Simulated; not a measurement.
Cell of (BeTe)6/(ZnSe)6 zinc blende (001) superlattice on BeTe, with its geometry taken from a PBE run:

```
CELL_PARAMETERS angstrom
      4.00514     0.00000     0.00000
      0.00000     4.00514     0.00000
      0.00000     0.00000    34.41796
ATOMIC_POSITIONS crystal
  Be 0.00000 0.00000 0.99679
  Te 0.50000 0.00000 0.03800
  Be 0.50000 0.50000 0.07902
  Te 0.00000 0.50000 0.12015
  Be 0.00000 0.00000 0.16126
  Te 0.50000 0.00000 0.20238
  Be 0.50000 0.50000 0.24350
  Te 0.00000 0.50000 0.28461
  Be 0.00000 0.00000 0.32573
  Te 0.50000 0.00000 0.36685
  Be 0.50000 0.50000 0.40811
  Te 0.00000 0.50000 0.44865
  Zn 0.00000 0.00000 0.49777
  Se 0.50000 0.00000 0.53997
  Zn 0.50000 0.50000 0.58227
  Se 0.00000 0.50000 0.62445
  Zn 0.00000 0.00000 0.66666
  Se 0.50000 0.00000 0.70885
  Zn 0.50000 0.50000 0.75105
  Se 0.00000 0.50000 0.79325
  Zn 0.00000 0.00000 0.83544
  Se 0.50000 0.00000 0.87765
  Zn 0.50000 0.50000 0.91981
  Se 0.00000 0.50000 0.96250
```

Calculation: HSE06 with spin-orbit coupling (plane waves to 420 eV, PAW).  Its k-point mesh 4×4×1, Fermi–Dirac width 0.01 eV. HSE06 ran on meshes of its own (4×4×1); its edges and gaps are taken over the mesh and over extra points off it, mostly where PBE has its edges.

### Question
Give the plane-averaged electrostatic potential energy of an electron along the normal (the smooth PAW potential), about its mean over the cell.

### Answer
(z (Å), V (eV)): (0.000, -0.38); (0.430, -0.20); (0.717, -0.20); (1.147, 2.69); (1.577, 1.91); (1.864, -0.09); (2.295, -0.07); (2.725, -0.39); (3.012, -0.05); (3.442, -0.39); (3.872, 1.96); (4.302, 2.64); (4.589, 0.47); (5.019, -0.21); (5.450, -0.33); (5.736, -0.20); (6.167, -0.34); (6.597, 1.10); (6.884, 3.05); (7.314, 1.27); (7.744, -0.36); (8.031, -0.01); (8.461, -0.34); (8.891, -0.17); (9.178, -0.28); (9.608, 2.52); (10.039, 2.12); (10.469, -0.37); (10.756, -0.08); (11.186, -0.37); (11.616, -0.02); (11.903, -0.38); (12.333, 1.73); (12.763, 2.82); (13.050, 0.69); (13.480, -0.23); (13.911, -0.29); (14.197, -0.31); (14.628, -0.39); (15.058, 1.04); (15.345, 3.10); (15.775, 1.59); (16.205, 0.05); (16.492, 0.14); (16.922, -1.43); (17.352, -1.47); (17.783, -0.48); (18.069, -0.09); (18.500, 0.15); (18.930, 0.04); (19.217, -0.25); (19.647, -0.89); (20.077, -1.76); (20.364, -1.14); (20.794, -0.37); (21.224, 0.08); (21.511, 0.16); (21.941, -0.01); (22.372, -0.52); (22.658, -1.25); (23.089, -1.63); (23.519, -0.52); (23.806, -0.19); (24.236, 0.14); (24.666, 0.08); (25.096, -0.36); (25.383, -0.69); (25.813, -1.75); (26.244, -0.90); (26.531, -0.44); (26.961, 0.05); (27.391, 0.16); (27.678, 0.04); (28.108, -0.46); (28.538, -1.46); (28.825, -1.73); (29.255, -0.62); (29.685, -0.08); (29.972, 0.10); (30.403, 0.12); (30.833, -0.26); (31.263, -0.90); (31.550, -1.69); (31.980, -1.12); (32.410, -0.33); (32.697, -0.08); (33.127, -0.06); (33.558, -0.44); (33.844, -0.73); (34.275, -0.51)
